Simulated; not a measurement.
## The (111)B surface of zinc-blende InP, P-terminated, 2x2 cell from a buckled start (bottom of the slab: 3 H on 4 bottom sites)

Computed with r2SCAN, at the PBE geometry and the start's symmetry (plane waves to 500 eV, PAW).

Slab: 35 atoms, 13.2 Å thick at the start with caps and adatoms (thin: gaps and levels are the slab's own); k 3x3x1, smearing 0.025 eV, dipole-corrected; single point; no symmetry held, on the structure that PBE left; spin-polarised, ending with about 3.0 μB a cell; orders that need a larger cell were not tried, no spin-orbit, no U. The program's check for a lower electronic state was not made. In PBE it is, or lies within 0.01 eV a 1x1 cell of, the lowest of the 2 structures of its composition computed so far; subsurface sites and larger cells were not tried.

The gap of the slab on its k-mesh is 0.46 eV. The highest filled level below the top vacuum level is 5.45 eV, the magnetic moment of the cell is 3.00 μB and the cost comes out as very roughly 26 core-minutes.
